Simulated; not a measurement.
```yaml
crystal:
  lattice:
    - [2.59212, -4.48458, -0.00110]
    - [2.59104, 1.49538, 4.66474]
    - [-5.18700, -2.99016, 4.66728]
  atoms:
    - { symbol: Li, position: [0.99834, 0.43571, 0.70453] }
    - { symbol: Zn, position: [0.50369, 0.96011, 0.24269] }
    - { symbol: Li, position: [0.99818, 0.43280, 0.23241] }
    - { symbol: Li, position: [0.49880, 0.94030, 0.70338] }
    - { symbol: Nb, position: [0.00221, 0.00236, 0.99634] }
    - { symbol: Nb, position: [0.49886, 0.49669, 0.50387] }
    - { symbol: Ti, position: [0.99219, 0.99498, 0.50444] }
    - { symbol: Nb, position: [0.50608, 0.50753, 0.99835] }
    - { symbol: O, position: [0.69828, 0.22713, 0.58228] }
    - { symbol: O, position: [0.19449, 0.72604, 0.08459] }
    - { symbol: O, position: [0.18563, 0.34827, 0.46219] }
    - { symbol: O, position: [0.67978, 0.85036, 0.95823] }
    - { symbol: O, position: [0.12282, 0.04242, 0.76654] }
    - { symbol: O, position: [0.62231, 0.55099, 0.26414] }
    - { symbol: O, position: [0.80321, 0.73116, 0.58228] }
    - { symbol: O, position: [0.31359, 0.22175, 0.08916] }
    - { symbol: O, position: [0.31416, 0.85373, 0.46128] }
    - { symbol: O, position: [0.82069, 0.35126, 0.96040] }
    - { symbol: O, position: [0.87247, 0.04732, 0.26751] }
    - { symbol: O, position: [0.37420, 0.54231, 0.76699] }
```

Methods: PBE (plane waves to 420 eV, PAW); HSE06 (plane waves to 420 eV, PAW). Geometries and values that name no level are of the first. Spin–orbit coupling is left out; the runs are not spin-polarised; PBE gaps are too small against experiment. Its k-point mesh 4×4×3, Fermi–Dirac width 0.01 eV. HSE06 ran on meshes of its own (3×3×2); its edges and gaps are taken over the mesh and over extra points off it, mostly where PBE has its edges.

Question: Give the composition and order of this alloy cell, and its volume, bond lengths and gap.

Answer: A 20-atom cell of (Li,Zn)(Nb,Ti)O3 started in the LiNbO3 type structure, site fractions Li 0.750, Zn 0.250, Nb 0.750, Ti 0.250, short-range order -0.33 in the first shell of the mixed sites (0 is random, a negative value favours unlike neighbours), space group P1 at the end.
The volume per atom is 10.85 Å³ and the Li–O bonds is 2.172 Å on average, from 2.013 to 2.341 (18). The Nb–O bonds is 2.023 Å on average, from 1.848 to 2.202 (18) and the Li–Nb bonds comes out as 3.249 Å on average, from 3.003 to 3.493 (16). The O–Ti bonds is 2.008 Å on average, from 1.813 to 2.197 (6), the check of the structure type is not passed: over a tenth of the atoms count other neighbours than the ideal type within 1.2 times their shortest bond (scaled by covalent radii), so no mixing enthalpy is given and the PBE gap over the mesh and listed points off it comes out as 3.09 eV. The HSE06 gap (3×3×2 mesh) is 4.54 eV.
